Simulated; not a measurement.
**BP with two functionals, 4 layers**

Start from BP in the zinc blende structure (space group F-43m, No. 216; a = 4.548 Å). Axes: x, y, z lie along the cube axes.

(Cell as relaxed with PBE.)

Levels (PAW, earlier PAW set): PBE (420 eV, without spin-orbit coupling); r2SCAN (500 eV, without spin-orbit coupling).

Each level relaxes its own structure.

```
base                      PBE    r2SCAN
-------------------  --------  --------
volume per atom      11.76 Å³  11.67 Å³
lattice parameter a  454.8 pm  453.6 pm
band gap              1.25 eV   1.41 eV
```

It is then changed as follows: a free-standing slab of 4 layers (8 atoms, 2 a layer) is cut normal to [110], with 15 Å of vacuum and the in-plane cell held at bulk.

| quantity | PBE | r2SCAN |
|---|---|---|
| band gap | 0.63 eV | 0.87 eV |
| excess energy per area of both faces (slab less bulk energy over the cell's area: twice a surface energy) | 3.87 J/m² | 4.16 J/m² |
| shift of the gap caused by the change | -0.62 eV | -0.54 eV |
| valence-band top at Γ (three highest levels, from the VBM) | 0.00, -0.04, -0.75 eV | 0.00, -0.04, -0.82 eV |

PBE's band gap lies 0.24 eV below r2SCAN's; PBE's excess energy per area of both faces lies 0.29 J/m² below r2SCAN's; PBE's shift of the gap caused by the change lies 0.08 eV below r2SCAN's. Neither level is exact; r2SCAN is the comparison here, not a measurement.

The excess energy carries the mismatch between the slab's and the bulk's meshes. Whether these cells are dynamically stable was not tested.
